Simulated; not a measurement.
Take Si in the diamond structure (space group Fd-3m, No. 227; a = 5.444 Å) as the base.

The other end (x = 1) is Ge in the diamond structure (space group Fd-3m, No. 227): 22.82 Å³/atom, gap 0.37 eV.

Calculations: r2SCAN, PAW, 500 eV (scalar-relativistic without spin-orbit coupling), earlier PAW set.

For the base:

```
Item                                Result
---------------------  -------------------
Valence-band top at Γ  0.00, 0.00, 0.00 eV
```

Now apply this change: a fraction x = 0.875 of the Si sites is given to Ge, ordered in a cell of 8 atoms (starting symmetry Amm2) and fully relaxed.

Tabulated Pauling electronegativity and covalent radius: Si 1.90, 1.11 Å; Ge 2.01, 1.20 Å.

Starting cell:

```
CELL_PARAMETERS angstrom
      0.00000    -2.82255    -2.82255
     -5.64510     2.82255    -2.82255
      5.64510     2.82255    -2.82255
ATOMIC_POSITIONS crystal
  Ge 0.00000 0.75000 0.25000
  Ge 0.50000 0.75000 0.75000
  Ge 0.50000 0.25000 0.25000
  Ge 0.00000 0.25000 0.75000
  Ge 0.50000 0.62500 0.37500
  Ge 0.00000 0.62500 0.87500
  Ge 0.00000 0.12500 0.37500
  Si 0.50000 0.12500 0.87500
```

Problem. Estimate the effect on the gap character, valence-band top at Γ and deviation of the volume from the linear.

Solution. The gap character (in this cell's own zone, which can be folded) is indirect, Γ → T; the valence-band top at Γ (three highest levels, from the VBM) becomes 0.00, -0.02, -0.02 eV (base: 0.00, 0.00, 0.00 eV); the deviation of the volume from the linear (Vegard-type) interpolation is -0.3 %.

Each cell is one ordered arrangement of few atoms, which overstates ordering effects compared with a random alloy. Whether these cells are dynamically stable was not tested. The real Ge has an indirect gap at ambient pressure; r2SCAN orders its close-lying valleys differently. k-point labels follow each cell's own Brillouin zone.
